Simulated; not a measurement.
**Response to strain in Sc**

The parent structure is Sc in the hcp (Mg type) structure (space group P6_3/mmc, No. 194; relaxed with 0.1 eV smearing).

```
Sc
1.0
    3.31794     0.00000     0.00000
   -1.65897     2.87342     0.00000
    0.00000     0.00000     5.18600
Sc
2
Direct
  0.66667   0.33333   0.75000
  0.33333   0.66667   0.25000
```

Cartesian axes are those of the cell as printed.

Strains are applied to the cell and any free atomic positions relax.

All numbers come from PBE, PAW, 420 eV (without spin-orbit coupling).

Candidates:
(a) uniaxial strain ε_zz = +0.50 %
(b) uniaxial strain ε_zz = +3.00 %
(c) uniaxial strain ε_zz = +2.50 %

Notes on the quantities. energy relative to the base: free energy F.

Task: Order them by energy relative to the base, highest first.

Result: (b) uniaxial strain ε_zz = +3.00 % (+6.5 meV/atom), (c) uniaxial strain ε_zz = +2.50 % (+4.5 meV/atom), (a) uniaxial strain ε_zz = +0.50 % (+0.2 meV/atom)

No phonon test of stability was made. All final runs are without spin polarisation.
